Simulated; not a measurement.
We look at the surface energy of the Al(111) slab, the mean of its two faces. Reaction: 3 Al (fcc) → cell A.

A: a slab of Al (fcc, Fm-3m) cut along (111), 3 atoms, hexagonal cell of 2.86 Å (7.1 Å²), symmetry P-3m1 within 0.02 Å, 4.7 Å thick under 16 Å of vacuum, in-plane vectors held at the crystal's; planes from bottom to top: Al × 3; all atoms within 0.5 Å of the crystal's sites, in a cell too small to show a reconstruction; spin state with PBE: run without spin.

Setting: static, neutral cells (PAW) whose structures rest at the PBE level. The program runs with its default PAW set. Other levels take these structures. The lattices are those relaxed with PBE, so at other levels the solids can be strained, which can shift their values. The dispersion terms computed with PBE (D3(BJ)) and r2SCAN (D4) are taken off; LDA, PBEsol and RPBE ran without one.

Measured surface energy, not of this face alone: 1.14 J/m² (liquid surface tension extrapolated to 0 K by a phenomenological method; average over faces; as tabulated in Patra and co-workers, 2017, arXiv:1702.08515). It is no value for one ideal face, so it sets the scale and ranks no level.

Question: What do the levels (PBE, LDA, PBEsol, RPBE, r2SCAN) give beside the measured value?

Answer: 
```json
[
 {"Level": "PBE", "computed (J/m²)": "0.79", "computed less measured": "-0.35"},
 {"Level": "LDA", "computed (J/m²)": "0.95", "computed less measured": "-0.19"},
 {"Level": "PBEsol", "computed (J/m²)": "0.94", "computed less measured": "-0.20"},
 {"Level": "RPBE", "computed (J/m²)": "0.70", "computed less measured": "-0.44"},
 {"Level": "r2SCAN", "computed (J/m²)": "0.89", "computed less measured": "-0.25"}
]
```

The levels shown span 0.25 J/m², from RPBE (0.70) to LDA (0.95).
